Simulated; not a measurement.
# TaS₂ in the CdI2 type structure (space group P-3m1, No. 164; layered, stacked along the Cartesian z axis)

```cif
data_S2Ta
_chemical_formula_sum 'Ta1 S2'
_space_group_name_H-M_alt 'P-3m1'
_space_group_IT_number 164
_space_group_name_Hall '-P 3 2"'
_cell_length_a 3.32882
_cell_length_b 3.32882
_cell_length_c 5.78549
_cell_angle_alpha 90.000
_cell_angle_beta 90.000
_cell_angle_gamma 120.000
loop_
_atom_site_label
_atom_site_type_symbol
_atom_site_symmetry_multiplicity
_atom_site_Wyckoff_symbol
_atom_site_fract_x
_atom_site_fract_y
_atom_site_fract_z
_atom_site_occupancy
Ta1 Ta 1 a 0.00000 0.00000 0.00000 1
S1 S 2 d 0.33333 0.66667 0.26700 1
```

Computed with PBE-D3(BJ), without spin-orbit coupling. Γ-centred 16×16×8 mesh, Fermi–Dirac width 0.05 eV.

The volume per atom comes out as 18.51 Å³. The density is 7.33 g/cm³ and the band gap is zero. The total energy comes out as -3913.564 eV/atom (σ→0; compares only within this code and set-up).

This is the undistorted 1T structure. Real 1T-TaS₂ distorts into a charge-density wave with a larger cell on cooling, which the three-atom cell can't show, so the zero gap holds for the undistorted structure only. No phonon test of stability was made. The final runs are not spin-polarised. An odd electron count without spin: TaS2.
